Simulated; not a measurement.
Input and report of a finite-temperature phonon run (LDA). The cell was generated from a structure type, relaxed within its symmetry, and need not be the phase found at ambient conditions. The cell is fixed close to its relaxed static size, not exactly at it: with the ions at rest this run still finds a pressure of -0.49 GPa, which the total pressures include. What the ions' motion adds is given apart. Melting and transitions to other phases are not modelled. An odd repeat of the supercell leaves out some zone-boundary points, where instabilities often lie. LO–TO splitting is left out, so the three optical modes at Γ come out degenerate: read them as the transverse ones. In this polar crystal the longitudinal mode lies higher.

Input:
```yaml
crystal:
  lattice:
    - [0.0, 2.9483269142, 2.9483269142]
    - [2.9483269142, 0.0, 2.9483269142]
    - [2.9483269142, 2.9483269142, 0.0]
  atoms:
    - { symbol: Se, position: [0.0, 0.0, 0.0] }
    - { symbol: Sn, position: [0.5, 0.5, 0.5] }
kpoints:
  mp_grid: { grid: [6, 6, 6] }
hamiltonian:
  xc: lda
  pseudopotentials: { kind: paw }
scf:
  occupations: { method: fixed }
phonons:
  supercell: [3, 3, 3]
  self_consistent:
    temperatures: [300, 600]
    max_frequency_error: 3.0
    max_frames: 240
checkpoint:
  write: run
output:
  stress: true
```

```
--- Phonons at temperature: the self-consistent harmonic approximation ---
  24 frames of 54 atoms (3×3×3 cells), in populations of 8, 8 at 600 K and 8 at 300 K: nothing lacks frames
  of 24 their SCF's own steps read whether they stand on a minimum of the electronic energy; no probe, look outside the group or whole filling of a shell is made of a frame, whatever scf.lower_state_search; one on another minimum than the …
  at 300 K
    the largest error of a frequency is 0.13 times what was asked for; the fitted model misses 4.6 % of the forces, every mode counted alike and far frames for less, of frames that it was not fitted to; the frames count as 7.9 of this …
    softest of the free energy's second derivatives: 43.43 ± 0.14 cm⁻¹ at q 0.3333 0.0000 0.3333; not told ahead of this temperature's last population
    the crystal stands in this phase at this temperature, as far as these wave vectors tell
    the ions' mean positions are those at rest
    free energy -11263.805192 ± 0.000173 eV a cell, of which vibrations -0.121000; entropy 88.170 ± 0.083 J/(mol·K) of cells
      by the supercell's own 159 modes alone, which lack the rigid motions: not to be laid beside figures on a mesh. There are none: the force constants hold no dipole–dipole term between the supercell's wave vectors
      the supercell's own free energy is the best Gaussian's, an upper bound on the crystal's: what lies beyond it on the fitted surface stands below, to be added
    pressure 0.4599 ± 0.0285 GPa; at rest -0.4853, so that the ions' motion makes +0.9452
      stress (GPa, positive in compression): xx 0.4599 ± 0.0285, yy 0.4599 ± 0.0285, zz 0.4599 ± 0.0285, yz 0.0000 ± 0.0000, xz -0.0000 ± 0.0000, xy 0.0000 ± 0.0000
      by the supercell's own 159 modes alone, which lack the rigid motions: in the warmth about 1/54 of what the motion makes, which no ± holds; not to be laid beside figures on a mesh
    beyond the Gaussian, in the hollow that it stands in and those that the ions reach from there, by exact statistics on the surface that is fitted to the frames (rings of 2 beads):
      free energy -0.001958 ± 0.000055 eV a cell
      leaving out a pair of frames, or group of many, changes the fitted energy by up to 0.07 k_B T, T the rings' temperature (one standard deviation); of these ± those of the frequencies lack the bias that few frames leave, and those of …
      pressure +0.0559 ± 0.0098 GPa; with it, by the rings' own mean, 0.5158 ± 0.0263, so that the ions' motion makes +1.0011: by the supercell's own 159 modes alone, as the Gaussian's
      mean square displacement, over the three axes, of site 1 from 0, Sn, the most changed: 0.03539 ± 0.00017 Å², of which +0.00232 beyond the Gaussian's
      softest frequency by how far the rings' centres move (above zero always: no sign of whether the crystal stands): 43.36 ± 0.12 cm⁻¹ at q 0.3333 0.0000 0.3333
    frequencies (cm⁻¹; below zero: imaginary; ±: error) of the harmonic crystal, of the Gaussian, of the free energy's second derivatives, each in its own ascending order
      q 0.0000 0.0000 0.0000
            47.92       71.20 ±  0.38       64.49 ±  0.62
            47.92       71.20 ±  0.38       64.49 ±  0.62
            47.92       71.20 ±  0.38       64.49 ±  0.62
      q 0.0000 0.0000 0.3333, and 7 like it
            66.01       68.60 ±  0.10       65.46 ±  0.16
            66.01       68.60 ±  0.10       65.46 ±  0.16
           102.18      102.85 ±  0.19       99.53 ±  1.04
           127.12      129.30 ±  0.47      124.65 ±  0.50
           127.12      129.30 ±  0.47      124.65 ±  0.50
           163.81      165.24 ±  0.64      161.54 ±  0.80
      q 0.0000 0.3333 0.3333, and 5 like it
            44.60       43.92 ±  0.14       43.43 ±  0.14
            44.60       43.92 ±  0.14       43.43 ±  0.14
            88.89       97.70 ±  0.18       94.44 ±  0.53
            88.89       99.50 ±  0.36       94.93 ±  0.54
            95.71       99.50 ±  0.36       94.93 ±  0.54
           123.49      126.45 ±  0.36      121.75 ±  0.44
      q 0.0000 0.3333 0.6667, and 11 like it
            64.81       64.23 ±  0.29       63.42 ±  0.28
            70.62       73.26 ±  0.24       70.38 ±  0.31
            97.73      103.22 ±  0.16       99.91 ±  0.33
           102.86      106.52 ±  0.19      102.28 ±  0.31
           120.18      122.73 ±  0.39      117.91 ±  0.48
           136.04      139.42 ±  0.29      135.27 ±  0.47
  at 600 K
    the largest error of a frequency is 0.15 times what was asked for; the fitted model misses 5.7 % of the forces, every mode counted alike and far frames for less, of frames that it was not fitted to; the frames count as 11.9 of this …
    softest of the free energy's second derivatives: 42.06 ± 0.31 cm⁻¹ at q 0.6667 0.6667 0.0000; not told ahead of this temperature's last population
    the crystal stands in this phase at this temperature, as far as these wave vectors tell
    the ions' mean positions are those at rest
    free energy -11264.135660 ± 0.000381 eV a cell, of which vibrations -0.451469; entropy 120.822 ± 0.100 J/(mol·K) of cells
      by the supercell's own 159 modes alone, which lack the rigid motions: not to be laid beside figures on a mesh. There are none: the force constants hold no dipole–dipole term between the supercell's wave vectors
      the supercell's own free energy is the best Gaussian's, an upper bound on the crystal's: what lies beyond it on the fitted surface stands below, to be added
    pressure 1.2096 ± 0.0256 GPa; at rest -0.4853, so that the ions' motion makes +1.6949
      stress (GPa, positive in compression): xx 1.2096 ± 0.0256, yy 1.2096 ± 0.0256, zz 1.2096 ± 0.0256, yz 0.0000 ± 0.0000, xz 0.0000 ± 0.0000, xy 0.0000 ± 0.0000
      by the supercell's own 159 modes alone, which lack the rigid motions: in the warmth about 1/54 of what the motion makes, which no ± holds; not to be laid beside figures on a mesh
    beyond the Gaussian, in the hollow that it stands in and those that the ions reach from there, by exact statistics on the surface that is fitted to the frames (rings of 2 beads):
      2 configuration(s) of the rings are solved and fitted beside the frames
      free energy -0.006961 ± 0.000200 eV a cell
      leaving out a pair of frames, or group of many, changes the fitted energy by up to 0.11 k_B T, T the rings' temperature (one standard deviation); of these ± those of the frequencies lack the bias that few frames leave, and those of …
      pressure +0.1400 ± 0.0216 GPa; with it, by the rings' own mean, 1.3470 ± 0.0301, so that the ions' motion makes +1.8322: by the supercell's own 159 modes alone, as the Gaussian's
      mean square displacement, over the three axes, of site 1 from 0, Sn, the most changed: 0.07223 ± 0.00040 Å², of which +0.00822 beyond the Gaussian's
      softest frequency by how far the rings' centres move (above zero always: no sign of whether the crystal stands): 41.87 ± 0.25 cm⁻¹ at q 0.3333 0.3333 0.0000
    frequencies (cm⁻¹; below zero: imaginary; ±: error) of the harmonic crystal, of the Gaussian, of the free energy's second derivatives, each in its own ascending order
      q 0.0000 0.0000 0.0000
            47.92       83.56 ±  0.40       72.00 ±  0.72
            47.92       83.56 ±  0.40       72.00 ±  0.72
            47.92       83.56 ±  0.40       72.00 ±  0.72
      [...]
```

Cost: very roughly 2.2 core-hours.

The program is a code for electronic structure.
